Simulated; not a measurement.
```yaml
crystal:
  lattice:
    - [3.50361, 0.00000, 0.00000]
    - [-1.75181, 3.03422, 0.00000]
    - [0.00000, 0.00000, 35.06000]
  atoms:
    - { symbol: Te, position: [0.66667, 0.33333, 0.25275] }
    - { symbol: Mo, position: [0.33333, 0.66667, 0.30453] }
    - { symbol: Te, position: [0.66667, 0.33333, 0.35636] }
    - { symbol: Te, position: [0.33333, 0.66667, 0.44824] }
    - { symbol: Mo, position: [0.66667, 0.33333, 0.50000] }
    - { symbol: Te, position: [0.33333, 0.66667, 0.55176] }
    - { symbol: Te, position: [0.66667, 0.33333, 0.64364] }
    - { symbol: Mo, position: [0.33333, 0.66667, 0.69547] }
    - { symbol: Te, position: [0.66667, 0.33333, 0.74725] }
```

Values marked by level come from PBE+D3(BJ) (plane waves to 420 eV, PAW); PBE+D3(BJ) with spin-orbit coupling (plane waves to 420 eV, PAW). Geometries and values that name no level are of the first. Values not marked SOC have no spin–orbit coupling; the runs are not spin-polarised. Its k-point mesh 9×9×1, Fermi–Dirac width 0.01 eV. A dipole correction is on.

Question: Name the layers and their stacking, and give its gap.

Answer: 3 layers of MoTe2, started at antiparallel, no shift (MoTe2 trigonal-prismatic (1H); facing atoms over hollows or bridges).
- step of the vacuum level across the stack (top less bottom): 0.00 eV
- PBE gap over the mesh and listed points off it: 0.80 eV, indirect (lowest direct gap 1.10 eV)
- valence and conduction edges under the vacuum level of the lower face: 4.64 and 3.84 eV
- PBE+SOC gap at the same geometry: 0.78 eV
